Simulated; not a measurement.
## A computed series for ScCuO2: response to strain

Consider ScCuO₂ (space group P6_3/mmc, No. 194).

```
ScCuO2
1.0
    3.20286     0.00000     0.00000
   -1.60143     2.77376     0.00000
    0.00000     0.00000    11.28434
Cu Sc O
2 2 4
Direct
  0.33333   0.66667   0.25000
  0.66667   0.33333   0.75000
  0.00000   0.00000   0.00000
  0.00000   0.00000   0.50000
  0.33333   0.66667   0.08947
  0.66667   0.33333   0.58947
  0.33333   0.66667   0.41053
  0.66667   0.33333   0.91053
```

Cartesian axes are those of the cell as printed.

Strains are applied to the cell and any free atomic positions relax.

The values are results of PBEsol (PAW, no SOC), not measurements.

Notes on the quantities. pressure: mean of the normal stresses, compression positive; energy relative to the base: free energy F.

```tsv
change	pressure	largest internal atomic displacement	electron mass	energy relative to the base
base	0.00 GPa	–	–	0 meV/atom
tensor shear ε_xz = +0.40 %	-0.01 GPa	–	1.1 mₑ along x, 0.90 mₑ along y, 1.00 mₑ along z (at M)	0.0 meV/atom
tensor shear ε_xz = +0.80 %	-0.02 GPa	0.016 Å	1.1 mₑ along x, 0.91 mₑ along y, 1.0 mₑ along z (at M)	+0.2 meV/atom
tensor shear ε_xz = +1.60 %	-0.07 GPa	0.031 Å	1.1 mₑ along x, 0.90 mₑ along y, 1.0 mₑ along z (at M)	+0.8 meV/atom
tensor shear ε_xz = +2.00 %	-0.10 GPa	0.039 Å	–	+1.2 meV/atom
tensor shear ε_xz = +1.20 %	-0.04 GPa	0.024 Å	1.1 mₑ along x, 0.91 mₑ along y, 0.99 mₑ along z (at M)	+0.4 meV/atom
```

The levels and masses belong to the bands next to the band gap. Effective masses come from finite differences of ±0.01 Å⁻¹. No phonon test of stability was made. No Hubbard U is applied. The final runs are not spin-polarised.
